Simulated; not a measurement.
Cr: response to strain

Base system: Cr in the bcc (W type) structure (space group Im-3m, No. 229; a = 2.8486 Å; not spin-polarised; relaxed with 0.1 eV smearing). Axes: x, y, z lie along the cube axes.

Strains are applied to the cell and any free atomic positions relax; under biaxial strain the out-of-plane vector relaxes too; under stress the whole cell relaxes.

Computed with PBE (plane waves to 420 eV, PAW, no SOC).

Candidates:
(a) biaxial strain −1.44 %, plane normal [001], relaxed out of plane
(b) uniaxial strain ε_yy = +1.85 %
(c) uniaxial stress, 0.5 GPa tension along x

Notes on the quantities. energy relative to the base: free energy F.

Order them by energy relative to the base, highest first.

(a) biaxial strain −1.44 %, plane normal [001], relaxed out of plane (+8.4 meV/atom), (b) uniaxial strain ε_yy = +1.85 % (+5.8 meV/atom), (c) uniaxial stress, 0.5 GPa tension along x (0.0 meV/atom)

Stability under load was not tested beyond the relaxation. Seeded moments were not kept for the base. The final runs are not spin-polarised. Real Cr is antiferromagnetic at low temperature and ambient pressure, an order that this cell doesn't hold.

The program is an electronic-structure code.
